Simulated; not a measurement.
Structures of equal composition on the (111)B surface of zinc-blende GaAs (As plane on top): 2x2 O adatom at H3; 2x2 O adatom at T4. The slabs share one bottom face, and each structure is named by its start. These are constructed structures in small cells; real faces may alloy, dewet or reconstruct in larger ones, and not all known structures of the face are among them. Slabs of about 14 Å with all that they carry, Fermi-Dirac smearing of 0.025 eV. Bottom of the slabs: H caps on 3 of the 4 sites of the 2x2 cell, the fourth left bare. Relaxed from the named starts with such symmetry as they have, on meshes of like density; energies extrapolated to zero smearing; no spin-orbit coupling, no U. Spin-polarised runs, if any, are marked in brackets, and their order is one that fits the cell; the others ran without spin. Where a second, spin-polarised start was run, the lower counts.

Host crystal: zinc-blende GaAs, with a band gap (PBE, scalar-relativistic without spin-orbit coupling).

Method: r2SCAN, at the PBE geometry (plane waves to 500 eV, PAW).

Task: Put the candidates in order of energy per 1x1 cell, lowest first, for r2SCAN, at the PBE geometry.

Result: 2x2 O adatom at T4 (0.000 eV (2 As–O bonds formed) [spin, 0.3 μB a cell], no gap over 0.04 eV on the mesh), 2x2 O adatom at H3 (0.184 eV (1 As–Ga bonds broke) [spin, 0.4 μB a cell], no gap over 0.04 eV on the mesh)
